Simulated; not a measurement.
Step 1 of the relaxation of C interstitial in bcc Ta, charge 0: positions (Å) and forces (eV/Å). Level of theory: PBE, PAW (plane waves to 420 eV). 4×4×4 shifted k-points, no spin polarisation. The relaxation began from host sites. No random moves were made, so the site's symmetry is held. Other starts of this defect can end lower.

```
55
Lattice="9.9571 0.0000 0.0000 0.0000 9.9571 0.0000 0.0000 0.0000 9.9571" Properties=species:S:1:pos:R:3:forces:R:3 pbc="T T T"
Ta     0.0000     0.0000     0.0000   -0.1458   -0.0759   -0.0465
Ta     1.6595     1.6595     1.6595   -5.7349    3.0038    0.0000
Ta     0.0000     0.0000     3.3190   -0.1458   -0.0759    0.0465
Ta     1.6595     1.6595     4.9785   -0.0465    0.0759    0.1458
Ta     0.0000     0.0000     6.6381   -0.0469   -0.0136    0.0000
Ta     1.6595     1.6595     8.2976   -0.0465    0.0759   -0.1458
Ta     0.0000     3.3190     0.0000   -0.1435    0.1081   -0.1510
Ta     1.6595     4.9785     1.6595   -0.0075    0.0447    0.0000
Ta     0.0000     3.3190     3.3190   -0.1435    0.1081    0.1510
Ta     1.6595     4.9785     4.9785    0.0811   -0.0285   -0.0776
Ta     0.0000     3.3190     6.6381   -0.0055   -0.0425    0.0000
Ta     1.6595     4.9785     8.2976    0.0811   -0.0285    0.0776
Ta     0.0000     6.6381     0.0000    0.0776    0.0285    0.0811
Ta     1.6595     8.2976     1.6595   -0.5003   -0.5409    0.0000
Ta     0.0000     6.6381     3.3190    0.0776    0.0285   -0.0811
Ta     1.6595     8.2976     4.9785   -0.1510   -0.1081    0.1435
Ta     0.0000     6.6381     6.6381    0.0255    0.0256    0.0000
Ta     1.6595     8.2976     8.2976   -0.1510   -0.1081   -0.1435
Ta     3.3190     0.0000     0.0000    0.0000   -3.0038   -5.7349
Ta     4.9785     1.6595     1.6595    5.7349    3.0038    0.0000
Ta     3.3190     0.0000     3.3190    0.0000   -3.0038    5.7349
Ta     4.9785     1.6595     4.9785    0.0465    0.0759    0.1458
Ta     3.3190     0.0000     6.6381    0.0000    0.0010    0.0000
Ta     4.9785     1.6595     8.2976    0.0465    0.0759   -0.1458
Ta     3.3190     3.3190     0.0000    0.0000    0.5409   -0.5003
Ta     4.9785     4.9785     1.6595    0.0075    0.0447    0.0000
Ta     3.3190     3.3190     3.3190    0.0000    0.5409    0.5003
Ta     4.9785     4.9785     4.9785   -0.0811   -0.0285   -0.0776
Ta     3.3190     3.3190     6.6381    0.0000   -0.0247    0.0000
Ta     4.9785     4.9785     8.2976   -0.0811   -0.0285    0.0776
Ta     3.3190     6.6381     0.0000    0.0000   -0.0447   -0.0075
Ta     4.9785     8.2976     1.6595    0.5003   -0.5409    0.0000
Ta     3.3190     6.6381     3.3190    0.0000   -0.0447    0.0075
Ta     4.9785     8.2976     4.9785    0.1510   -0.1081    0.1435
Ta     3.3190     6.6381     6.6381    0.0000    0.0662    0.0000
Ta     4.9785     8.2976     8.2976    0.1510   -0.1081   -0.1435
Ta     6.6381     0.0000     0.0000    0.1458   -0.0759   -0.0465
Ta     8.2976     1.6595     1.6595    0.0000   -0.0010    0.0000
Ta     6.6381     0.0000     3.3190    0.1458   -0.0759    0.0465
Ta     8.2976     1.6595     4.9785    0.0000    0.0136    0.0469
Ta     6.6381     0.0000     6.6381    0.0469   -0.0136    0.0000
Ta     8.2976     1.6595     8.2976    0.0000    0.0136   -0.0469
Ta     6.6381     3.3190     0.0000    0.1435    0.1081   -0.1510
Ta     8.2976     4.9785     1.6595    0.0000   -0.0662    0.0000
Ta     6.6381     3.3190     3.3190    0.1435    0.1081    0.1510
Ta     8.2976     4.9785     4.9785    0.0000   -0.0256   -0.0255
Ta     6.6381     3.3190     6.6381    0.0055   -0.0425    0.0000
Ta     8.2976     4.9785     8.2976    0.0000   -0.0256    0.0255
Ta     6.6381     6.6381     0.0000   -0.0776    0.0285    0.0811
Ta     8.2976     8.2976     1.6595    0.0000    0.0247    0.0000
Ta     6.6381     6.6381     3.3190   -0.0776    0.0285   -0.0811
Ta     8.2976     8.2976     4.9785    0.0000    0.0425    0.0055
Ta     6.6381     6.6381     6.6381   -0.0255    0.0256    0.0000
Ta     8.2976     8.2976     8.2976    0.0000    0.0425   -0.0055
C      3.3190     0.8298     1.6595    0.0000    0.0000    0.0000
```

The cell's energy here lies 2.31 eV above the relaxed end, reached after 5 steps.
